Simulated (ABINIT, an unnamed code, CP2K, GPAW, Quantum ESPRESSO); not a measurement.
**La2AsI2 (P-3m1, 5 atoms in the cell) computed with different codes at matched settings**

Self-consistent single point.

```xyz
5
Lattice="4.4768 0.0000 0.0000 -2.2384 3.8770 0.0000 0.0000 0.0000 11.3420" Properties=species:S:1:pos:R:3 pbc="T T T"
La     0.0000     2.5847     1.6793
La     2.2384     1.2923     9.6627
As     0.0000     0.0000     0.0000
I      0.0000     2.5847     7.5405
I      2.2384     1.2923     3.8015
```

All programs got the same cell, k-point mesh and kind of occupations (in the unnamed code's words: kpoints.mp_grid.grid = 6 6 2; scf.occupations.method = fermi_dirac; scf.occupations.width = 0.1 eV); potentials, basis and cutoffs are each program's usual ones.

| code | model | pressure (GPa) | largest force (eV/Å) | k-points | cutoff |
|---|---|---|---|---|---|
| unnamed code | LDA (PW92), PAW files made with PBE | -4.32 | 0.503 | 14 | default |
| CP2K | LDA (Pade form), GPW, DZVP-MOLOPT-SR-GTH basis, GTH-PADE potentials (GTH_POTENTIALS) | -4.03 | 0.426 | 40 | grid 500 Ry |
| ABINIT | LDA (PW92), PAW (JTH v2.0 LDA PAW) | -4.25 | 0.492 | 14 | 26 Ha |
| Quantum ESPRESSO | LDA (PZ), GBRV 1.5 ultrasoft (LDA) pseudopotentials | -4.28 | 0.494 | 14 | 40 Ry |
| GPAW | LDA (Perdew-Wang 92), GPAW PAW datasets LDA (gpaw-data 1.0.1) | -4.25 | 0.493 | 14 | 800 eV |

Size of the force on each atom (eV/Å): Sizes of forces hide their directions.

| code | La1 | La2 | As3 | I4 | I5 |
|---|---|---|---|---|---|
| unnamed code | 0.132 | 0.132 | 0.000 | 0.503 | 0.503 |
| CP2K | 0.201 | 0.201 | 0.000 | 0.426 | 0.426 |
| ABINIT | 0.132 | 0.132 | 0.000 | 0.492 | 0.492 |
| Quantum ESPRESSO | 0.132 | 0.132 | 0.000 | 0.494 | 0.494 |
| GPAW | 0.135 | 0.135 | 0.000 | 0.493 | 0.493 |

The spread over the programs that give each value: pressure within 0.29 GPa; largest force within 0.077 eV/Å.

The starting cell comes from a database of computed structures (which also holds hypothetical and non-ambient phases and stackings), without a prior relaxation at this level. Its lattice was rescaled by a random factor within 2.5 % of one. On the unnamed code's run: Spin-orbit coupling is off. In the base run, with a pressure of about -4 GPa the cell is away from its equilibrium volume at this level.

Task: Why do the programs differ, and what cannot be compared?

Result: Differences of this kind can come from the potentials, where these differ, and from what each basis and cutoff leave unconverged. The valence holds different numbers of electrons (unnamed code 71, CP2K 41, ABINIT 51, Quantum ESPRESSO 41, GPAW 41). The zero of total energies and Fermi levels follows the potentials and each program's conventions, so they are not compared here. CP2K uses small atom-centred bases, whose incompleteness enters pressures, forces and empty levels differently from a plane-wave cutoff. The unnamed code's pressure is given at a fixed set of plane waves, as the other plane-wave codes print theirs. The same LDA comes in different parametrisations, which differ slightly. The programs reduce the same mesh by symmetry to different extents, which changes the work and not the result.

Left out of this page: Elk (not drawn, or without a comparable value); FLEUR (with a known weakness of the program).

Keys are those of the unnamed code.
